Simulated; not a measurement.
For GePd₂ (model structure, started from the Fe2P type, P-62m, No. 189, 9 atoms in the cell), PBEsol (PAW) gives:

* **lattice parameter a**: 6.682 Å
* **lattice parameter c**: 3.425 Å

Q: What does PBE-D3(BJ) (plane waves, PAW) give for the same quantities?

A: 
- lattice constant a: 6.721 Å (goes up by 0.6 %)
- lattice parameter c: 3.411 Å (decreases by 0.4 %)

Changes are worked out from the printed values.

Unless a cell is named, each level is at its own relaxed cell (PBEsol 14.72, PBE-D3(BJ) 14.83 Å³/atom).

The program's density-functional and Hartree–Fock values are scalar-relativistic unless marked +SOC, with PAW data made under PBE.

A model structure was made by putting elements into a prototype or built by hand; it is no filed structure, need not be a known phase, and can be a saddle point held by its symmetry.

The program is a quantum-chemistry and plane-wave code.
